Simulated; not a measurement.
**Relaxation of cell and atoms of SrMg6Al (Amm2, 8 atoms in the cell) at several settings**

```
SrMg6Al
1.0
    5.14400     0.00000     0.00000
    0.00000     3.40085     5.80396
    0.00000    -3.40085     5.80396
Sr Mg Al
1 6 1
Direct
  0.50000   0.67003   0.67003
  0.00000   0.30666   0.84536
  0.00000   0.84536   0.30666
  0.00000   0.33348   0.33348
  0.50000   0.15704   0.67978
  0.50000   0.67978   0.15704
  0.50000   0.16351   0.16351
  0.00000   0.84416   0.84416
```

Base: LDA (PW92), default PAW files made with PBE. Its settings: basis.ecutwfc = 420 eV; kpoints.mp_grid.grid = 5 4 4; hamiltonian.xc = lda; hamiltonian.pseudopotentials = {kind: paw} (the program's default PAW files); scf.occupations.method = methfessel_paxton; scf.occupations.width = 0.136 eV. Starting volume 25.38 Å³ per atom.

Each line gives the change from the base single point and the result:

- relax: default → cell and atoms: pressure -0.01 GPa; largest force (vector length) 0.002 eV/Å; final cell a = 5.1019 Å, b = c = 6.5421 Å, α = 60.54°, β = γ = 90.00°; final volume per atom 23.76 Å³; relaxation steps 6; free energy against the base single point -11.6 meV/atom.
- hamiltonian.xc: lda → pbesol; relax: default → cell and atoms [DFT, PBEsol, plane waves, default PAW files made with PBE]: pressure 0.01 GPa; largest force (vector length) 0.001 eV/Å; final cell a = 5.108 Å, b = c = 6.888 Å, α = 55.28°, β = γ = 90.00°; final volume per atom 24.90 Å³; relaxation steps 14. This run left the nearly hexagonal shape of the starting cell, which the LDA run kept, and ended in a distorted structure with shifted atoms. The two final cells are therefore different local structures, and their differences don't show the functional's effect on one structure. LDA was not started from the distorted one.

The starting cell comes from a database of computed structures (which also holds hypothetical and non-ambient phases and stackings), without a prior relaxation at this level. The program's pressure includes its estimate of the finite-basis (Pulay) stress.

Left out of this page: 1 run of the series outside the window shown, repeating another row's setting, or not comparable.

Keys are those of the program.
